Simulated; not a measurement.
Structure of amorphous In24O37Be (periodic cell):

```
CELL_PARAMETERS angstrom
      9.50758    -0.10289     0.10686
     -0.10289     9.68114    -0.02954
      0.10686    -0.02954     9.28768
ATOMIC_POSITIONS crystal
  In 0.25032 0.12594 0.58260
  In 0.90831 0.49683 0.20450
  In 0.51578 0.24769 0.35139
  In 0.85394 0.18766 0.53722
  In 0.51973 0.62289 0.28846
  In 0.70613 0.04471 0.82821
  In 0.06737 0.49824 0.56848
  In 0.93247 0.87303 0.51355
  In 0.04113 0.04601 0.92683
  In 0.10558 0.02501 0.27925
  In 0.79858 0.14387 0.16640
  In 0.53114 0.69626 0.87184
  In 0.91765 0.68634 0.84900
  In 0.47669 0.34519 0.67906
  In 0.18099 0.72055 0.12906
  In 0.38113 0.05557 0.99331
  In 0.23512 0.81926 0.73646
  In 0.54303 0.34961 0.02564
  In 0.23199 0.45273 0.88447
  In 0.71544 0.57415 0.56439
  In 0.83710 0.37114 0.83861
  In 0.21276 0.33727 0.21352
  In 0.54036 0.91525 0.53584
  In 0.76318 0.80932 0.18320
  O  0.20171 0.94228 0.08321
  O  0.24751 0.34115 0.66577
  O  0.23955 0.04296 0.80194
  O  0.28863 0.69586 0.91195
  O  0.75507 0.60728 0.32643
  O  0.90583 0.16719 0.79563
  O  0.27989 0.17237 0.34162
  O  0.31239 0.26679 0.00471
  O  0.58678 0.83780 0.33374
  O  0.60510 0.68399 0.07928
  O  0.94428 0.69743 0.08388
  O  0.45544 0.47933 0.86223
  O  0.04566 0.41136 0.35935
  O  0.04223 0.07813 0.50938
  O  0.44684 0.41767 0.22203
  O  0.78345 0.36110 0.06775
  O  0.31504 0.68768 0.30077
  O  0.55644 0.14657 0.13178
  O  0.73400 0.57045 0.81852
  O  0.03186 0.49895 0.80834
  O  0.62397 0.25281 0.82503
  O  0.74783 0.99309 0.60554
  O  0.10173 0.81979 0.36279
  O  0.51688 0.93180 0.86592
  O  0.81516 0.97602 0.01056
  O  0.48077 0.14796 0.55723
  O  0.54573 0.44664 0.49520
  O  0.13595 0.49883 0.09202
  O  0.87236 0.96596 0.30312
  O  0.56610 0.72689 0.64761
  O  0.73829 0.23811 0.35810
  O  0.21182 0.66077 0.57746
  O  0.85489 0.39142 0.60534
  O  0.90903 0.67664 0.59415
  O  0.31471 0.90335 0.53438
  O  0.01593 0.86734 0.78322
  O  0.02825 0.17428 0.12659
  Be 0.24050 0.75969 0.43825
```

Methods: PBE, scalar-relativistic without spin-orbit coupling; r2SCAN, scalar-relativistic without spin-orbit coupling; HSE06, scalar-relativistic without spin-orbit coupling. Neutral PBE cell, which sets geometry, pressure and energy: sampling: a 2×2×2 Γ-centred mesh; Fermi-Dirac width 0.02 eV; no spin polarisation. Exact exchange is cut at the faces of this 9 Å cell, which leaves hybrid gaps a finite-size error.

Preparation: random packing, a CHGNet melt and quench, and a DFT relaxation. O atoms were pushed apart under 1.9 Å during the dynamics, to hinder bonds among them. The hot cell started wider than the set density and was brought back towards it in steps. It is the lowest in DFT energy of 2 quenches. It is a model cell: composition and starting density were chosen by hand, and all elements were melted together. No dispersion term was used. Its density started from a set value of 6.42 and ended at 6.52 g/cm³. The simulated quench (nominally 280 K/ps over its main leg) is rapid and tends to freeze in more defects than a deposited or slowly cooled glass has. Values belong to this one cell and scatter from quench to quench. Volume and shape were free in the relaxation.

Problem. Give the pressure and the spacing of the highest filled and lowest empty levels.

Solution. 
```json
{
  "Pressure on a 2×2×2 Γ-centred mesh": "0.08 GPa",
  "Largest force and stress component on that mesh (the relaxation ran on the zone centre alone)": "0.11 eV/Å and 0.2 GPa",
  "Level gap on a 2×2×2 Γ-centred mesh (PBE)": "0.30 eV",
  "Level gap at the zone centre (PBE)": "0.35 eV",
  "Level gap at the zone centre (r2SCAN)": "0.73 eV",
  "Level gap at the zone centre (HSE06)": "1.67 eV",
  "Distance between the nearest levels spread over more than a fifth of the atoms or a third of the atoms of their main element (six at least) (PBE, zone centre)": "0.76 eV"
}
```

Problem. At PBE and the zone centre, how localised are the states just below and above the Fermi level (participation number: the atoms over which a state spreads)?

Solution. The highest filled state is spread over 4.6 atoms' worth, largest on O33, with weights by element (charge in smoothed Voronoi cells) O 0.95, In 0.05, Be 0.01. The lowest empty state is spread over 57.6 atoms' worth, largest on O33, with weights by element (charge in smoothed Voronoi cells) O 0.57, In 0.42, Be 0.01.

At PBE the levels at the filled edge of the gap are localised (band-tail or defect states), and the nearest spread-out levels lie 0.8 eV apart at the zone centre. The gap between the highest filled and lowest empty levels is far wider than the smearing, but smaller than the lowest empty band's dispersion over the mesh, so it is a value of this cell and mesh.

Cut-offs for bonds: In-In 3.12 Å, In-O 2.74 Å, In-Be 2.62 Å, O-O 1.58 Å, O-Be 1.94 Å, Be-Be 2.11 Å. Two cations that share two anions don't count as bonded, nor two that share one unless they lie closer than In-In 3.04 Å, In-Be 2.55 Å, Be-Be 2.05 Å.
